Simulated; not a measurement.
## Mg2Sn: response to strain

Base system: Mg2Sn (space group Fm-3m, No. 225; a = 6.664 Å; relaxed with 0.1 eV smearing). Axes: x, y, z lie along the cube axes.

Strains are applied to the cell and any free atomic positions relax; under biaxial strain the out-of-plane vector relaxes too.

Method: LDA, PAW, 420 eV (no spin-orbit coupling).

Candidates:
(a) biaxial strain −2.50 %, plane normal [001], relaxed out of plane
(b) biaxial strain −0.50 %, plane normal [001], relaxed out of plane
(c) biaxial strain −2.00 %, plane normal [001], relaxed out of plane
(d) biaxial strain −3.00 %, plane normal [001], relaxed out of plane

**Question.** Order them by out-of-plane strain, highest first.

**Answer.** (d) biaxial strain −3.00 %, plane normal [001], relaxed out of plane (+2.22 %), (a) biaxial strain −2.50 %, plane normal [001], relaxed out of plane (+1.85 %), (c) biaxial strain −2.00 %, plane normal [001], relaxed out of plane (+1.48 %), (b) biaxial strain −0.50 %, plane normal [001], relaxed out of plane (+0.38 %)

No phonon test of stability was made.
